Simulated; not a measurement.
Take MoSe$_{2}$ in the 2H-MoS2 type structure (space group P6_3/mmc, No. 194; a = 3.277 Å, c = 12.731 Å; layered, stacked along the Cartesian z axis) as the base. Axes: x lies along a and z along c of the hexagonal cell.

(Cell as relaxed with PBE-D3(BJ).)

Levels (PAW, earlier PAW set): PBE-D3(BJ) (420 eV, no spin-orbit coupling); r2SCAN+rVV10 (500 eV, no SOC).

Each level relaxes its own structure.

```tsv
base	PBE-D3(BJ)	r2SCAN+rVV10
volume per atom	19.73 Å³	20.64 Å³
lattice parameter a	3.277 Å	3.305 Å
band gap	0.74 eV	0.98 eV
```

Now apply this change: uniaxial strain ε_zz = +1.13 %, all other strain components held at zero, atoms relaxed at fixed cell.

| quantity | PBE-D3(BJ) | r2SCAN+rVV10 |
|---|---|---|
| stress (xx, yy, zz, yz, xz, xy; compression positive) | (-0.15, -0.15, -0.70, 0.00, 0.00, 0.00) GPa | (-0.12, -0.12, -0.49, 0.00, 0.00, 0.00) GPa |
| shortest interatomic distance | 2.528 Å | 2.528 Å |
| hole mass | 1.5 mₑ along z, 0.82 mₑ across (at Γ) | 1.1 mₑ along z, 0.90 mₑ across (at Γ) |
| energy relative to the base (free energy F) | +0.5 meV/atom | +0.4 meV/atom |

The two agree on the shortest interatomic distance. Neither level is exact; r2SCAN+rVV10 is the comparison here, not a measurement.

Masses are band curvatures over ±0.01 Å⁻¹ around the edge. Whether these cells are dynamically stable was not tested.
